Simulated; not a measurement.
# Defect calculation: Be on the B site + 1 H in zinc-blende BAs

All values below come from PBE, PAW (plane waves to 420 eV). Cell and caveats: 64-site cell; 2×2×2 shifted k-points; start: the B site; H antibonding at the dopant; not converged in cell size; relaxed from one start, so a lower configuration may exist.

Neighbours after relaxation, in Å: of the Be atom: H 1.39, As 2.12, As 2.12, As 2.25, As 2.32; of the H atom: Be 1.39, As 1.76, As 1.88, B 2.65, B 2.66, B 2.73, B 2.73.

The name describes the start; the neighbours show where the atoms ended.

```tsv
charge	moment (μB)	largest move off a lattice site (Å)
0	not spin-polarised	0.16
```
